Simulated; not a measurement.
Cell and atoms of amorphous Al₂₈O₄₃Sr:

```yaml
crystal:
  lattice:
    - [9.43521, -0.03003, -0.01640]
    - [-0.03003, 9.35500, 0.01147]
    - [-0.01640, 0.01147, 9.03796]
  atoms:
    - { symbol: Al, position: [0.74649, 0.92370, 0.78789] }
    - { symbol: Al, position: [0.52274, 0.97036, 0.54315] }
    - { symbol: Al, position: [0.20542, 0.52254, 0.50883] }
    - { symbol: Al, position: [0.81277, 0.43468, 0.15094] }
    - { symbol: Al, position: [0.60171, 0.95266, 0.21236] }
    - { symbol: Al, position: [0.02731, 0.97172, 0.16940] }
    - { symbol: Al, position: [0.06645, 0.64314, 0.05283] }
    - { symbol: Al, position: [0.66687, 0.57331, 0.84033] }
    - { symbol: Al, position: [0.49438, 0.23289, 0.12818] }
    - { symbol: Al, position: [0.97526, 0.67855, 0.71934] }
    - { symbol: Al, position: [0.84973, 0.46479, 0.53476] }
    - { symbol: Al, position: [0.44429, 0.39229, 0.81353] }
    - { symbol: Al, position: [0.20518, 0.21081, 0.01581] }
    - { symbol: Al, position: [0.69758, 0.23882, 0.68647] }
    - { symbol: Al, position: [0.02806, 0.95740, 0.83091] }
    - { symbol: Al, position: [0.79681, 0.71840, 0.06776] }
    - { symbol: Al, position: [0.29470, 0.71505, 0.28810] }
    - { symbol: Al, position: [0.21120, 0.21756, 0.66751] }
    - { symbol: Al, position: [0.31381, 0.46079, 0.17450] }
    - { symbol: Al, position: [0.28482, 0.01041, 0.28821] }
    - { symbol: Al, position: [0.61625, 0.68630, 0.34486] }
    - { symbol: Al, position: [0.08953, 0.28561, 0.33072] }
    - { symbol: Al, position: [0.44098, 0.68600, 0.62396] }
    - { symbol: Al, position: [0.78768, 0.14915, 0.04199] }
    - { symbol: Al, position: [0.24180, 0.89428, 0.62273] }
    - { symbol: Al, position: [0.96983, 0.37253, 0.84515] }
    - { symbol: Al, position: [0.52767, 0.42321, 0.41909] }
    - { symbol: Al, position: [0.75358, 0.19321, 0.34817] }
    - { symbol: O, position: [0.88323, 0.31430, 0.00912] }
    - { symbol: O, position: [0.65639, 0.29181, 0.50098] }
    - { symbol: O, position: [0.96528, 0.81702, 0.03624] }
    - { symbol: O, position: [0.68618, 0.78131, 0.90267] }
    - { symbol: O, position: [0.78989, 0.58597, 0.69079] }
    - { symbol: O, position: [0.34257, 0.01103, 0.47918] }
    - { symbol: O, position: [0.14443, 0.79507, 0.77728] }
    - { symbol: O, position: [0.42904, 0.87151, 0.23507] }
    - { symbol: O, position: [0.90274, 0.33114, 0.35868] }
    - { symbol: O, position: [0.68233, 0.28884, 0.18595] }
    - { symbol: O, position: [0.46147, 0.59787, 0.27897] }
    - { symbol: O, position: [0.11380, 0.10137, 0.30312] }
    - { symbol: O, position: [0.00691, 0.55998, 0.88041] }
    - { symbol: O, position: [0.85518, 0.06452, 0.20749] }
    - { symbol: O, position: [0.25436, 0.63390, 0.07595] }
    - { symbol: O, position: [0.70659, 0.79738, 0.21856] }
    - { symbol: O, position: [0.15477, 0.34046, 0.15025] }
    - { symbol: O, position: [0.47615, 0.59369, 0.80363] }
    - { symbol: O, position: [0.42514, 0.32775, 0.28741] }
    - { symbol: O, position: [0.13959, 0.29178, 0.84062] }
    - { symbol: O, position: [0.40722, 0.49808, 0.55707] }
    - { symbol: O, position: [0.34185, 0.11112, 0.12050] }
    - { symbol: O, position: [0.70373, 0.54957, 0.03333] }
    - { symbol: O, position: [0.60381, 0.07304, 0.05654] }
    - { symbol: O, position: [0.84814, 0.05670, 0.88215] }
    - { symbol: O, position: [0.38642, 0.23967, 0.72123] }
    - { symbol: O, position: [0.62413, 0.04742, 0.37897] }
    - { symbol: O, position: [0.41930, 0.87172, 0.70250] }
    - { symbol: O, position: [0.70474, 0.52901, 0.39768] }
    - { symbol: O, position: [0.87703, 0.31524, 0.67855] }
    - { symbol: O, position: [0.20270, 0.54213, 0.31931] }
    - { symbol: O, position: [0.16840, 0.32555, 0.51001] }
    - { symbol: O, position: [0.39779, 0.36165, 0.00711] }
    - { symbol: O, position: [0.02464, 0.56372, 0.56707] }
    - { symbol: O, position: [0.64892, 0.04929, 0.67706] }
    - { symbol: O, position: [0.57400, 0.77844, 0.50931] }
    - { symbol: O, position: [0.92562, 0.58728, 0.17099] }
    - { symbol: O, position: [0.13397, 0.04504, 0.68014] }
    - { symbol: O, position: [0.16464, 0.85420, 0.24931] }
    - { symbol: O, position: [0.63035, 0.36501, 0.81345] }
    - { symbol: O, position: [0.10729, 0.04348, 0.99615] }
    - { symbol: O, position: [0.27231, 0.72504, 0.51456] }
    - { symbol: O, position: [0.90065, 0.85494, 0.70780] }
    - { symbol: Sr, position: [0.37787, 0.83407, 0.95713] }
```

Methods: PBE, scalar-relativistic without spin-orbit coupling; r2SCAN, scalar-relativistic without spin-orbit coupling; HSE06, scalar-relativistic without spin-orbit coupling. Neutral PBE cell, which sets geometry, pressure and energy: sampling: a 2×2×2 Γ-centred mesh; Fermi-Dirac width 0.02 eV; no spin polarisation. Exact exchange is cut at the faces of this 9 Å cell, which leaves hybrid gaps a finite-size error.

A CHGNet melt-quench gave the starting glass, which DFT then relaxed. O atoms were pushed apart during the dynamics, to hinder bonds among them. The hot cell started wider than the set density and was brought back towards it in steps. It is the lowest in DFT energy of 2 quenches. It is a model cell: composition and starting density were chosen by hand, and all elements were melted together. No dispersion term was used. The quench was far faster than any real one, so the model tends to hold more defects than a real film. One small periodic cell is one sample of the glass; other quenches scatter about these values. The volume was held where the preparation left it and the shape relaxed.

### Question
Give the pressure, the energy against reference phases and the spacing of the highest filled and lowest empty levels.

### Answer

* **Pressure on a 2×2×2 Γ-centred mesh**: -0.60 GPa
* **Largest force and stress component on that mesh (the relaxation ran on the zone centre alone)**: 0.05 eV/Å and 0.7 GPa
* **Energy relative to corundum + rock-salt SrO (lowest mix at this level among the phases computed, not always the ambient ones)**: 0.141 eV/atom
* **Level gap on a 2×2×2 Γ-centred mesh (PBE)**: 3.67 eV
* **Level gap at the zone centre (PBE)**: 3.68 eV
* **Level gap at the zone centre (r2SCAN)**: 4.32 eV
* **Level gap at the zone centre (HSE06)**: 5.37 eV
* **Distance between the nearest levels spread over more than a fifth of the atoms or a third of the atoms of their main element (six at least) (PBE, zone centre)**: 4.18 eV

### Question
At PBE and the zone centre, how localised are the states just below and above the Fermi level (participation number: the atoms over which a state spreads)?

### Answer
The highest filled state is spread over 3.9 atoms' worth, largest on O54, with weights by element (charge in smoothed Voronoi cells) O 0.95, Al 0.04, Sr 0.00. The lowest empty state is spread over 61.8 atoms' worth, largest on Al28, with weights by element (charge in smoothed Voronoi cells) O 0.58, Al 0.41, Sr 0.02.

At PBE the levels at the filled edge of the gap are localised (band-tail or defect states), and the nearest spread-out levels lie 4.2 eV apart at the zone centre.

Cut-offs for bonds: Al-Al 2.66 Å, Al-O 2.38 Å, Al-Sr 3.42 Å, O-O 1.58 Å, O-Sr 3.13 Å, Sr-Sr 4.18 Å. Two cations that share two anions don't count as bonded, nor two that share one unless they lie closer than Al-Al 2.59 Å, Al-Sr 3.33 Å, Sr-Sr 4.07 Å.

Added carriers, by PBE, scalar-relativistic without spin-orbit coupling on the zone centre alone. Charged cells keep the cell fixed and stand in a uniform background, with no image correction, at a width of 0.01 eV; where the count is odd the moment is locked at 1 μB, unless the neutral cell bore moments. Each starts from the undistorted neutral geometry alone. PBE's self-interaction favours spread-out carriers, so it can miss traps that a hybrid finds.

### Question
What happens at PBE when the cell takes an extra electron and the atoms relax?

### Answer
Relaxation lowers the charged cell by 0.05 eV. The largest moves are Al12 0.06 Å, Al3 0.05 Å, O49 0.05 Å, O59 0.05 Å. The level that holds the added charge spreads over 47.5 atoms' worth, most on Al3 (weight 0.07): a carrier spread over the cell. No bond crosses its cut-off with a change of over 0.15 Å (metal-metal contacts aside). Made neutral again at that geometry, the cell lies +0.08 eV from the neutral start.

### Question
What happens at PBE when the cell takes a hole and the atoms relax?

### Answer
Relaxation lowers the charged cell by 0.07 eV. The largest moves are O54 0.07 Å, Al18 0.04 Å, Al17 0.03 Å, Sr72 0.03 Å. The level that was emptied spreads over 13.7 atoms' worth, most on O54 (weight 0.17): a partly localised carrier. No bond crosses its cut-off with a change of over 0.15 Å (metal-metal contacts aside). Made neutral again at that geometry, the cell lies +0.10 eV from the neutral start.
